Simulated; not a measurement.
Response to strain in YN

Consider YN in the rock salt structure (space group Fm-3m, No. 225; a = 4.896 Å). Axes: x, y, z lie along the cube axes.

Strains are applied to the cell and any free atomic positions relax; under biaxial strain the out-of-plane vector relaxes too.

Computed with Kohn–Sham DFT with the r2SCAN functional, run with PAW and 500 eV plane waves, no spin-orbit coupling.

```csv
"biaxial strain, plane normal [001], relaxed out of plane (%)",out-of-plane strain (%)
0,0.00
0.5,-0.26
1,-0.51
1.5,-0.75
2,-0.99
2.5,?
3,-1.45
```

Q: Fit ε⊥ = −νε + γε² (strains in %) to the rows shown and predict the withheld row.

A: Least squares on the printed values gives ν = 0.52 (the biaxial Poisson response) and γ = 0.012 (largest residual 0.00 %); this predicts -1.22 %, and the run gives -1.22 %, in agreement.

No phonon test of stability was made.
